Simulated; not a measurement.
**Convergence study of the k-point mesh for FeO (R3m, 4 atoms in the cell)**

```yaml
crystal:
  lattice:
    - [4.31701, 2.15850, 2.15850]
    - [2.15850, 4.31701, 2.15850]
    - [2.15850, 2.15850, 4.31701]
  atoms:
    - { symbol: Fe, position: [0.00334, 0.00334, 0.00334], spin: 4.0 }
    - { symbol: Fe, position: [0.50000, 0.50000, 0.50000], spin: -4.0 }
    - { symbol: O, position: [0.25000, 0.25000, 0.25000] }
    - { symbol: O, position: [0.75000, 0.75000, 0.75000] }
```
(The spins are starting values, not results.)

Method of the run: PBEsol, default PAW files made with PBE (plane waves).

Base settings: basis.ecutwfc = 30.9 Ry; kpoints.mp_grid.grid = 9 9 9; hamiltonian.xc = pbesol; hamiltonian.pseudopotentials = {kind: paw} (the program's default PAW files); magnetization.spin_polarized = true; scf.occupations.method = fermi_dirac; scf.occupations.width = 0.0007 Ry.

The second cell is the first with its lattice scaled by 0.98.

Only quantities that move along the ladder and can be compared are tabulated.

The starting cell has typed, rounded lattice constants, without a prior relaxation at this level. Its lattice was rescaled by up to half a per cent. One atom was moved a little off its site on purpose. The magnetic order is the one reached from the typed start, with opposite moments on the two Fe atoms; others were not searched systematically. Without a Hubbard U, PBEsol makes this cell a metal, whereas real FeO is an insulator, so the mesh needed here is that of a metal with narrow smearing. The program warned that, by what it read of turns of the moments, another magnetic order lies lower. In the base run, with a pressure of about -11 GPa the cell is away from its equilibrium volume at this level. The program's pressure includes its estimate of the finite-basis (Pulay) stress.

| kpoints.mp_grid.grid | free energy less the last step's (meV/atom) | energy of the compressed cell less the first (meV/atom) | pressure (GPa) | largest difference of a force vector from the last step's (eV/Å) |
|---|---|---|---|---|
| 2 2 2 | 44.35 | -29.01 | -12.86 | 0.178 |
| 3 3 3 | -22.84 | -24.62 | -11.72 | 0.149 |
| 4 4 4 | 12.87 | -21.32 | -10.71 | 0.100 |
| 5 5 5 | 6.12 | -21.73 | -10.91 | 0.090 |
| 6 6 6 | -0.75 | -22.14 | -11.03 | 0.047 |
| 7 7 7 | -1.60 | -22.20 | -11.05 | 0.025 |
| 8 8 8 | 1.37 | -21.95 | -10.97 | 0.035 |
| 9 9 9 | 1.97 | -22.06 | -10.99 | 0.011 |
| 10 10 10 | 0.24 | -22.06 | -10.99 | 0.015 |
| 11 11 11 | -0.83 | -22.00 | -10.99 | 0.007 |
| 12 12 12 | -0.03 | -22.09 | -11.01 | 0.017 |
| 13 13 13 | 0.66 | -22.18 | -11.01 | 0.004 |
| 16 16 16 | -0.16 | -22.09 | -11.01 | 0.010 |
| 18 18 18 | 0.14 | -22.15 | -11.01 | 0.003 |
| 22 22 22 | 0.13 | -22.14 | -11.01 | 0.001 |
| 27 27 27 | 0.00 | -22.12 | -11.00 | 0.000 |

Coarsest kpoints.mp_grid.grid that holds the forces within 0.005 eV/Å of the last step, with all finer ones: 18 18 18; the step before is off by 0.010 eV/Å.

Coarsest kpoints.mp_grid.grid that holds the pressure within 0.5 GPa of the last step, with all finer ones: 4 4 4; the step before is off by 0.71 GPa.

Coarsest kpoints.mp_grid.grid that holds the energy of the compressed cell less the first within 0.2 meV/atom of the last step, with all finer ones: 6 6 6; the step before is off by 0.39 meV/atom.

The energy difference between the two cells stays within 1 meV/atom of the last step's from 4 4 4 on, the total only from 10 10 10 on: much of the error is common to both cells and cancels.

Keys are those of the program.
